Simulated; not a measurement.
**ZnSiP2: stress against strain**

ZnSiP2 (chalcopyrite, I-42d, 18.707 Å³/atom and stress up to 0.01 GPa in the relaxed cell, c along z) under an equal strain ε in the (001) plane with the normal axis free, as in a coherent film. PBEsol in a plane-wave DFT program (PAW, default set), 420 eV, 9×9×9 Γ-centred mesh, Fermi-Dirac smearing 0.05 eV; ions are relaxed, or left where forces stay under 0.02 eV/Å, within the symmetry of each cell. Stress is positive for a compressed cell.

Here s stands for strain and y for stress xx.

| strain (%) | stress xx (GPa) |
|---|---|
| -1.50 | 2.26 |
| -0.75 | 1.10 |
| 0.00 | 0.00 |
| 0.75 | -1.04 |
| 1.50 | -2.02 |
| 3.00 | ? |

The 5 complete rows are fitted with a straight line, y against s. Means: s 0, y 0.060. About the means, the sum of products is -8.0250 and the sum of squares of s is 5.6250; the slope is their ratio. Least squares gives y = 0.060 - 1.4267·s. Residuals (row less fit): 0.060, -0.030, -0.060, -0.030, 0.060; standard error 0.065 (degrees of freedom: 3). The slope gives the biaxial elastic modulus of this plane = 143 ± 3 GPa (± standard error of the fit, which holds the terms cut off).

Q: Predict the withheld y at s = 3.00 from the fit, and compare with the calculation.

A: y = 0.060 - 1.4267 × 3.00 = -4.220 GPa. The calculation gives -3.81 GPa, 0.410 GPa above the prediction (6.8 % of the range of y in the table). The row lies outside the fitted rows, so this is an extrapolation. From the scatter of the fitted rows alone, a prediction at this place has a standard error of 0.108 GPa, so the miss is 3.8 times that.

A polynomial of degree 2 through the 8 other runs of the series gives -3.79 there, so most of the miss is curvature that the fit leaves out. Rows are the converged runs of the series near zero and its far end; series whose fitted rows scatter by over a few per cent of the range, as at a crossing or softening among them, aren't shown in this form, nor equations of state whose B0' disagrees with the runs' pressures. Most that stay on the fit to the last digits aren't either.
